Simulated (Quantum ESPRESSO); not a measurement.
Output of a Quantum ESPRESSO run (abridged):

```
     G-vector sticks info
     --------------------
     sticks:   dense  smooth     PW     G-vecs:    dense   smooth      PW
     Sum        3759    3759   1027               145685   145685   20473

     bravais-lattice index     =            3
     lattice parameter (alat)  =      15.4390  a.u.
     unit-cell volume          =    1840.0336 (a.u.)^3
     number of atoms/cell      =           16
     number of atomic types    =            2
     number of electrons       =       128.00
     number of Kohn-Sham states=           77
     kinetic-energy cutoff     =      70.0000  Ry
     charge density cutoff     =     280.0000  Ry
     scf convergence threshold =      1.0E-11
     mixing beta               =       0.7000
     number of iterations used =            8  plain     mixing
     Exchange-correlation= PBESOL
                           (   1   4  10   8   0   0   0)

     crystal axes: (cart. coord. in units of alat)
               a(1) = (   0.500000   0.500000   0.500000 )
               a(2) = (  -0.500000   0.500000   0.500000 )
               a(3) = (  -0.500000  -0.500000   0.500000 )

     reciprocal axes: (cart. coord. in units 2 pi/alat)
               b(1) = (  1.000000  0.000000  1.000000 )
               b(2) = ( -1.000000  1.000000  0.000000 )
               b(3) = (  0.000000 -1.000000  1.000000 )

     ./P.upf
     Pseudo is Norm-conserving + core correction, Zval =  5.0
     Using radial grid of 1298 points,  6 beta functions with:

     ./Ir.upf
     Pseudo is Norm-conserving + core correction, Zval = 17.0
     Using radial grid of 1304 points,  8 beta functions with:

     atomic species   valence    mass     pseudopotential
     P                 5.00    30.97380     P ( 1.00)
     Ir               17.00   192.21700     Ir( 1.00)

     24 Sym. Ops., with inversion, found

   Cartesian axes

     site n.     atom                  positions (alat units)
   [... lines left out ...]
         9        P      tau(   9) = (   0.0000000   0.6454500   0.1388400  )
        10        P      tau(  10) = (  -0.5000000  -0.1454500   0.3611600  )
        11        P      tau(  11) = (   0.0000000   0.3545500   0.1388400  )
        12        P      tau(  12) = (  -0.5000000   0.1454500   0.3611600  )
        13        Ir     tau(  13) = (   0.2500000   0.2500000   0.2500000  )
        14        Ir     tau(  14) = (  -0.2500000   0.2500000  -0.2500000  )
        15        Ir     tau(  15) = (  -0.2500000   0.2500000   0.2500000  )
        16        Ir     tau(  16) = (  -0.2500000  -0.2500000   0.2500000  )

     number of k points=     4  Marzari-Vanderbilt smearing, width (Ry)=  0.0037
                       cart. coord. in units 2pi/alat
        k(    1) = (   0.0000000   0.0000000   0.0000000), wk =   0.0740741
        k(    2) = (   0.0000000  -0.3333333   0.3333333), wk =   0.8888889
        k(    3) = (  -0.3333333   0.6666667  -0.3333333), wk =   0.5925926
        k(    4) = (   0.0000000   0.0000000   0.6666667), wk =   0.4444444

     Dense  grid:   145685 G-vectors     FFT dimensions: (  72,  72,  72)

     Initial potential from superposition of free atoms

     starting charge     127.9978, renormalised to     128.0000
     Self-consistent Calculation

     iteration #  1     ecut=    70.00 Ry     beta= 0.70
     Davidson diagonalization with overlap
     ethr =  1.00E-02,  avg # of iterations =  3.5

     Threshold (ethr) on eigenvalues was too large:
     Diagonalizing with lowered threshold

     Davidson diagonalization with overlap
     ethr =  3.67E-04,  avg # of iterations =  3.5

     total energy              =   -1085.72256342 Ry
     estimated scf accuracy    <       0.46429115 Ry

     iteration #  2     ecut=    70.00 Ry     beta= 0.70
     Davidson diagonalization with overlap
     ethr =  3.63E-04,  avg # of iterations =  3.2

     WARNING: integrated charge=   128.00004714, expected=   128.00000000

     total energy              =   -1085.60117742 Ry
     estimated scf accuracy    <       1.10240498 Ry

     iteration #  3     ecut=    70.00 Ry     beta= 0.70
     Davidson diagonalization with overlap
     ethr =  3.63E-04,  avg # of iterations =  2.8

     WARNING: integrated charge=   128.00003709, expected=   128.00000000

     total energy              =   -1085.84066238 Ry
     estimated scf accuracy    <       0.07216483 Ry

   [... 8 blocks of this kind left out ...]

     iteration # 12     ecut=    70.00 Ry     beta= 0.70
     Davidson diagonalization with overlap
     ethr =  2.19E-13,  avg # of iterations =  2.2

     total energy              =   -1085.84817329 Ry
     estimated scf accuracy    <          1.0E-11 Ry

     iteration # 13     ecut=    70.00 Ry     beta= 0.70
     Davidson diagonalization with overlap
     ethr =  1.00E-13,  avg # of iterations =  1.0
     End of self-consistent calculation

          k = 0.0000 0.0000 0.0000 ( 18173 PWs)   bands (ev):

   -81.1546 -81.1545 -81.1545 -81.1545 -38.0064 -38.0064 -38.0064 -38.0042
   -38.0042 -38.0042 -38.0025 -38.0025 -37.8194 -37.8194 -37.8194 -37.8167
    -3.3720  -1.7010  -1.7010   0.4732   0.4732   0.4732   0.8219   0.8219
     0.8219   1.6872   1.6872   1.6872   4.5690   4.5690   4.7500   5.4744
     5.4744   5.4744   5.6580   6.1161   6.1161   6.1161   6.8322   6.8322
     6.9908   6.9908   6.9908   8.1751   8.1751   8.1751   8.5284   8.5284
     8.5284   8.6081   8.6081   8.6081   9.0214   9.0214   9.0214   9.1645
     9.1645   9.1645   9.7689   9.7689  10.3373  10.6108  10.6108  12.1881
    12.5783  12.5783  12.6889  12.6889  12.6889  13.0592  13.0592  13.0592
    14.5603  14.5603  14.5603  15.1420  15.1420

          k = 0.0000-0.3333 0.3333 ( 18199 PWs)   bands (ev):

   -81.1546 -81.1546 -81.1545 -81.1545 -38.0061 -38.0061 -38.0054 -38.0046
   -38.0046 -38.0038 -38.0035 -38.0029 -37.8194 -37.8194 -37.8187 -37.8174
    -2.9955  -2.0543  -1.7239  -0.1615   0.1191   0.2491   0.4927   0.6131
     0.8982   2.3466   2.5833   2.5858   4.5407   4.5804   5.0802   5.4173
     5.4274   5.5598   5.7914   6.0251   6.0317   6.1313   6.2477   6.6369
     6.8999   7.3506   7.4560   7.5185   7.8601   8.1115   8.2080   8.4407
     8.5757   8.6266   8.6901   8.7897   8.9385   9.0543   9.1394   9.2518
     9.2788   9.3939   9.6885   9.9010   9.9597   9.9657  10.1762  10.8381
    12.3547  12.7141  12.8867  13.1313  13.2876  13.5970  13.9867  14.1113
    14.2638  14.4093  14.5900  14.5924  14.8421

   [... 2 blocks of this kind left out ...]

     the Fermi energy is    12.2341 ev

!    total energy              =   -1085.84817329 Ry
     estimated scf accuracy    <          2.4E-14 Ry
     smearing contrib. (-TS)   =       0.00002187 Ry
     internal energy E=F+TS    =   -1085.84819516 Ry

     The total energy is F=E-TS. E is the sum of the following terms:
     one-electron contribution =    -446.64272717 Ry
     hartree contribution      =     275.90412052 Ry
     xc contribution           =    -220.86761188 Ry
   [... lines left out ...]
     atom    4 type  1   force =    -0.00484995   -0.01135450    0.00000000
     atom    5 type  1   force =    -0.01135450   -0.00000000    0.00484995
     atom    6 type  1   force =     0.01135450   -0.00000000   -0.00484995
     atom    7 type  1   force =    -0.01135450   -0.00000000   -0.00484995
     atom    8 type  1   force =     0.01135450    0.00000000    0.00484995
     atom    9 type  1   force =     0.00000000    0.00484995    0.01135450
     atom   10 type  1   force =     0.00000000   -0.00484995   -0.01135450
     atom   11 type  1   force =    -0.00000000   -0.00484995    0.01135450
     atom   12 type  1   force =     0.00000000    0.00484995   -0.01135450
     atom   13 type  2   force =    -0.00000000    0.00000000    0.00000000
     atom   14 type  2   force =    -0.00000000    0.00000000   -0.00000000
     atom   15 type  2   force =    -0.00000000    0.00000000   -0.00000000
     atom   16 type  2   force =    -0.00000000    0.00000000   -0.00000000

     Total force =     0.042771     Total SCF correction =     0.000000

          total   stress  (Ry/bohr**3)                   (kbar)     P=      -97.95
  -0.00066584   0.00000000  -0.00000000          -97.95        0.00       -0.00
   0.00000000  -0.00066584   0.00000000            0.00      -97.95        0.00
  -0.00000000   0.00000000  -0.00066584           -0.00        0.00      -97.95

   JOB DONE.
```

Q: Reconstruct the input of this run.

A: Other spellings and defaults could give the same log, and not every line can be read from it. The input that was run (DFT, PBEsol, plane waves, PseudoDojo standard norm-conserving (PBESOL) pseudopotentials):

```fortran
&control
 calculation = 'scf'
 prefix = 'p3ir'
 outdir = './work'
 pseudo_dir = './'
 tprnfor = .true.
 tstress = .true.
/
&system
 ibrav = 3
 A = 8.1699560000
 nat = 16
 ntyp = 2
 ecutwfc = 70
 occupations = 'smearing'
 smearing = 'marzari-vanderbilt'
 degauss = 0.0036749
/
&electrons
 conv_thr = 1.0e-11
 mixing_beta = 0.7
/
ATOMIC_SPECIES
P     30.9738  P.upf
Ir   192.2170  Ir.upf
ATOMIC_POSITIONS crystal
P    -0.6454500000    0.7842900000   -0.1388400000
P     0.6454500000    0.2157100000    0.1388400000
P    -0.3545500000    0.4933900000   -0.1388400000
P     0.3545500000    0.5066100000    0.1388400000
P     0.5066100000    0.1388400000    0.6454500000
P    -0.5066100000    0.8611600000   -0.6454500000
P     0.2157100000    0.1388400000    0.3545500000
P    -0.2157100000    0.8611600000   -0.3545500000
P     0.1388400000    0.6454500000   -0.5066100000
P    -0.1388400000    0.3545500000    0.5066100000
P     0.1388400000    0.3545500000   -0.2157100000
P    -0.1388400000    0.6454500000    0.2157100000
Ir    0.5000000000    0.0000000000    0.0000000000
Ir   -0.5000000000    0.5000000000   -0.5000000000
Ir    0.0000000000    0.5000000000    0.0000000000
Ir    0.0000000000    0.0000000000    0.5000000000
K_POINTS automatic
3 3 3  0 0 0
```

The starting cell comes from a database of computed structures (which also holds hypothetical and non-ambient phases and stackings), without a prior relaxation at this level. Its lattice was rescaled by a random factor within 2.5 % of one. Spin polarisation is off. With a pressure of about -10 GPa the cell is away from its equilibrium volume at this level.
